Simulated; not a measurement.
Take LiNbO$_{2}$ (space group P6_3/mmc, No. 194; a = 2.892 Å, c = 10.393 Å) as the base.

Now apply this change: cell and atoms relaxed at a pressure of 1.5 GPa.

Levels (PAW): PBEsol (420 eV, spin-orbit coupling left out); PBEsol+SOC (420 eV, spin-orbit coupling included).

The geometry is relaxed with PBEsol.

```
Property                    Value
--------------------  -----------
PBEsol pressure          1.50 GPa
PBEsol band gap           1.67 eV
PBEsol gap character  direct at Γ
```

What does PBEsol+SOC give at this geometry for the pressure, band gap and gap character?

The pressure is still 1.50 GPa; the band gap decreases by 0.05 eV, from 1.67 eV to 1.62 eV; the gap character is still direct at Γ.

Single points use the geometry relaxed with PBEsol. Differences between runs with and without spin-orbit coupling are approximate. Load acts through the strain it causes; cell and atoms are relaxed under it. No phonon test of stability was made.
